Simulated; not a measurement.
# TePt (model structure, P4/mmm, No. 123, 2 atoms in the cell): cohesive energy by level of theory

No measured value is used here.

```tsv
level (code)	value (eV/atom)	cell (Å³/atom)
PBE	3.81	20.38
PBEsol	4.47	19.51
PBE-D3(BJ)	4.46	19.59
r²SCAN	3.71	20.13
r²SCAN+rVV10	?	19.86
```

**Question.** Fill in the missing entries.

**Answer.** 
- r²SCAN+rVV10, value (eV/atom): 4.07

Density-functional levels without +SOC have no spin–orbit coupling, which shifts binding energies of heavy elements. PBE, PBEsol, PBE-D3(BJ): the free atom's electronic state is in doubt. Each level is taken at its own relaxed cell. Cutoffs differ between the levels. The program's density-functional and Hartree–Fock values are scalar-relativistic unless marked +SOC, with PAW data made under PBE.

A model structure was made by putting elements into a prototype or built by hand; it is no filed structure, need not be a known phase, and can be a saddle point held by its symmetry.
